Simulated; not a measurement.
Al vacancy + O vacancy (V_Al+V_O) in corundum: one set of geometries, relaxed with PBE, evaluated (PAW, plane waves to 420 eV, 500 eV under r2SCAN) with PBE, r2SCAN.

Set-up: 120-site cell; 2×2×2 Γ-centred k-points; start: the Al site; O 1.99 Å away; charged states image-corrected; energies good to tenths of an eV; relaxed from one start, so a lower configuration may exist; flagged in the runs: a host whose relaxation on this sampling wasn't shown to rest.

```json
[
 {"quantity": "host gap (eV)", "PBE": "5.85", "r2SCAN": "6.73"},
 {"quantity": "ε(+1/0) above the VBM (eV)", "PBE": "0.38", "r2SCAN": "0.57"},
 {"quantity": "largest moment on one atom at charge +1 (μB)", "PBE": "0.41", "r2SCAN": "0.50"},
 {"quantity": "neutral formation energy against fcc Al, O2 molecule in a box (eV)", "PBE": "12.46", "r2SCAN": "13.77"},
 {"quantity": "largest moment on one atom at charge 0 (μB)", "PBE": "0.23", "r2SCAN": "0.27"}
]
```

PBE narrows the gap by 0.88 eV against r2SCAN, the highest level run, and puts ε(+1/0) 0.19 eV closer to the valence-band maximum.

The program is a quantum-chemistry and plane-wave code.
